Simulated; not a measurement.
GaN under a change: Ga vacancy, undistorted start

Base system: a 24-atom supercell of GaN in the wurtzite structure (space group P6_3mc, No. 186; a = 3.183 Å, c = 5.185 Å) at its relaxed geometry.

Now apply this change: one Ga atom is removed, atoms relaxed at fixed cell.

The values are results of PBEsol, no spin-orbit coupling, not measurements. Γ-centred 4×4×4 mesh, Fermi–Dirac width 0.01 eV.

```tsv
quantity	base	changed	shift
pressure	0.0 GPa	1.7 GPa	+1.7 GPa
gap of the supercell	1.88 eV	zero	–
energy gained by relaxation	–	0.49 eV	–
largest displacement of a host atom from its site in the perfect cell	–	0.21 Å	–
mean distance from the defect site to its nearest host atoms	1.95 Å	2.14 Å	+0.19 Å
```

Final structure:

```
CELL_PARAMETERS angstrom
      4.77392    -2.75622    -5.18530
      3.18261     5.51244     0.00000
      1.59131    -2.75622     5.18530
ATOMIC_POSITIONS crystal
  Ga 0.77920 0.44657 0.77827
  Ga 0.44488 0.61110 0.44411
  Ga 0.10864 0.77388 0.10473
  Ga 0.78149 0.94299 0.78077
  Ga 0.44517 0.11360 0.44922
  Ga 0.72162 0.30628 0.22349
  Ga 0.38936 0.47563 0.89184
  Ga 0.05574 0.63823 0.55306
  Ga 0.72153 0.80616 0.22421
  Ga 0.38916 0.97110 0.89355
  Ga 0.04989 0.13842 0.55445
  N  0.90276 0.38294 0.52596
  N  0.56965 0.54986 0.19488
  N  0.23570 0.71476 0.85949
  N  0.90085 0.88031 0.52795
  N  0.56945 0.04893 0.19761
  N  0.24878 0.20862 0.83337
  N  0.82162 0.23959 0.95767
  N  0.51493 0.41240 0.63805
  N  0.18767 0.60292 0.32022
  N  0.84666 0.74227 0.97263
  N  0.51713 0.90988 0.64259
  N  0.18650 0.05602 0.32176
```

Other magnetic orders, which the real material may have, were not ruled out. The cell is small, so the values are those of an ordered compound at a high defect concentration; dilute-limit values will differ. The mesh was chosen for an insulator and is coarse for the gapless case. The relaxation started with the remaining atoms on their perfect-crystal sites. The supercell with the vacancy has no symmetry (P1), so none constrained the atoms, but other starting distortions may lead to a lower minimum. The defect cell is spin-polarised and ends with 3.0 μB.
